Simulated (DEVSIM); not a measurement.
System: GaP p-i-n diode, at 350 K.

```
layer (left to right)  material  thickness (μm)  Nd (cm⁻³)  Na (cm⁻³)  τn (s)  τp (s)
---------------------  --------  --------------  ---------  ---------  ------  ------
1                           GaP           0.140          -     2.4e18  1.4e-7  1.4e-7
2                           GaP            4.60       3e12          -  1.4e-7  1.4e-7
3                           GaP            2.80     4.9e17          -  1.4e-7  1.4e-7
```

Left contact: ohmic. Right contact: ohmic. Voltage is applied to the left contact. Recombination: SRH at mid-gap, radiative. Mobility is μmin + (μ − μmin)/(1 + (N/Nref)^α).

This is a model device: material constants are rounded textbook-type values typed into the input, and sizes, dopings and lifetimes were drawn at random. Values at 300 K; Nc and Nv go as T^1.5, mobilities as T to minus their exponent, the gap by Varshni's rule with the affinity fixed.

```csv
parameter,GaP
gap (eV),2.26
affinity (eV),3.8
permittivity,11.1
Nc (cm⁻³),1.8e19
Nv (cm⁻³),1.9e19
μn (cm²/Vs),250
μp (cm²/Vs),150
"μn,min",10
"μp,min",10
"Nref,n",4.4e18
"Nref,p",1e18
αn,0.8
αp,0.85
T exponent of μn,1.6
T exponent of μp,1.98
B (cm³/s),1e-13
Varshni α (eV/K),0.00058
Varshni β (K),372
```

Model (solved in DEVSIM): 1D drift-diffusion, Boltzmann statistics, complete ionisation; no tunnelling, impact ionisation, image-force lowering or self-heating.

Q: Tabulate band edges, carrier densities and field at -20.0 V on the left contact.

A: Energies count from the Fermi level of the right contact; mesh points crowd at the junctions.

```tsv
x (μm)	Ec (eV)	Ev (eV)	n (cm⁻³)	p (cm⁻³)	field (V/cm)
0.000	22.170	19.931	< 1e2	2.4e18	≈ 0
0.02945	22.170	19.931	< 1e2	2.4e18	≈ 0
0.08077	22.170	19.931	< 1e2	2.4e18	≈ 0
0.1248	22.170	19.930	< 1e2	2.4e18	-740
0.1620	22.003	19.764	< 1e2	9.5e15	-49000
0.2283	21.686	19.446	< 1e2	2.5e11	-48000
0.3895	20.915	18.676	< 1e2	< 1e2	-48000
1.035	17.829	15.590	< 1e2	< 1e2	-48000
2.352	11.545	9.306	< 1e2	< 1e2	-48000
3.769	4.788	2.548	< 1e2	< 1e2	-48000
4.371	1.920	-0.319	< 1e2	< 1e2	-48000
4.642	0.629	-1.611	2.0e10	< 1e2	-48000
4.714	0.287	-1.952	1.7e15	< 1e2	-48000
4.744	0.139	-2.101	2.3e17	< 1e2	-33000
4.811	0.116	-2.124	4.9e17	< 1e2	≈ 0
4.947	0.116	-2.124	4.9e17	< 1e2	≈ 0
5.274	0.116	-2.124	4.9e17	< 1e2	≈ 0
6.119	0.116	-2.124	4.9e17	< 1e2	≈ 0
7.101	0.116	-2.124	4.9e17	< 1e2	≈ 0
7.373	0.116	-2.124	4.9e17	< 1e2	≈ 0
7.485	0.116	-2.124	4.9e17	< 1e2	≈ 0
7.540	0.116	-2.124	4.9e17	< 1e2	≈ 0
```
